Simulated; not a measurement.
MgB2: response to strain

Take MgB₂ (space group P6/mmm, No. 191; a = 3.075 Å, c = 3.525 Å; relaxed with 0.1 eV smearing) as the base. Axes: x lies along a and z along c of the hexagonal cell.

Strains are applied to the cell and any free atomic positions relax.

Calculations: unnamed code, PBE, PAW, cutoff 420 eV, no spin-orbit coupling.

Notes on the quantities. energy relative to the base: free energy F.

```json
[
 {"uniaxial strain ε_xx (%)": "0", "energy relative to the base (meV/atom)": "0.0"},
 {"uniaxial strain ε_xx (%)": "0.5", "energy relative to the base (meV/atom)": "0.3"},
 {"uniaxial strain ε_xx (%)": "1", "energy relative to the base (meV/atom)": "1.3"},
 {"uniaxial strain ε_xx (%)": "1.5", "energy relative to the base (meV/atom)": "2.8"},
 {"uniaxial strain ε_xx (%)": "2", "energy relative to the base (meV/atom)": "?"},
 {"uniaxial strain ε_xx (%)": "2.5", "energy relative to the base (meV/atom)": "7.8"},
 {"uniaxial strain ε_xx (%)": "3", "energy relative to the base (meV/atom)": "11.1"}
]
```

Problem. Fit ΔE = Aε² + Bε³ (ε in %) to the rows shown and predict the withheld row.

Solution. Least squares on the printed values gives A = 1.29 and B = -0.018 meV/atom (largest residual 0.0 meV/atom); this predicts 5.0 meV/atom, and the run gives 5.0 meV/atom, in agreement.

Stability against distortions was not tested. All final runs are without spin polarisation.
